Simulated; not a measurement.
AgCl (rock salt type) under epitaxial strain on (001)

In-plane vectors held, the normal and the atoms relaxed at PBE; strains carry about 0.1 % of mesh error. AgCl and the materials whose in-plane lattices it takes are all held in the rock salt type, stable or not (CdSe is wurtzite or zinc blende at ambient pressure).

Levels used, each named beside its values: PBE (plane waves to 420 eV, PAW); HSE06 (plane waves to 420 eV, PAW); HSE06 with spin-orbit coupling (plane waves to 420 eV, PAW). Geometries and values that name no level are of the first. Values not marked SOC have no spin–orbit coupling; PBE gaps are too small against experiment. HSE06 ran on meshes of its own (5×5×4, 5×5×3, 4×4×3); its edges and gaps are taken over the mesh and over extra points off it, mostly where PBE has its edges.

| in-plane lattice of | strain a1 (%) | strain a2 (%) | strain along the normal (%) | PBE gap (eV) | HSE06 gap (eV) | HSE06+SOC gap (eV) |
|---|---|---|---|---|---|---|
| KF | -3.42 | -3.42 | +5.58 | 0.68 | 2.14 | 2.13 |
| MgSe | -1.86 | -1.86 | +2.83 | 0.79 | 2.27 | 2.26 |
| LiBr | -1.81 | -1.81 | +2.76 | 0.79 | 2.28 | – |
| BaO | -0.68 | -0.68 | +0.97 | 0.87 | 2.37 | 2.35 |
| NaCl | +1.52 | +1.52 | -2.03 | 0.83 | 2.33 | 2.31 |
| CdSe | +2.21 | +2.21 | -2.85 | 0.81 | 2.29 | 2.27 |
| AgBr | +4.07 | +4.07 | -4.74 | 0.76 | 2.23 | – |
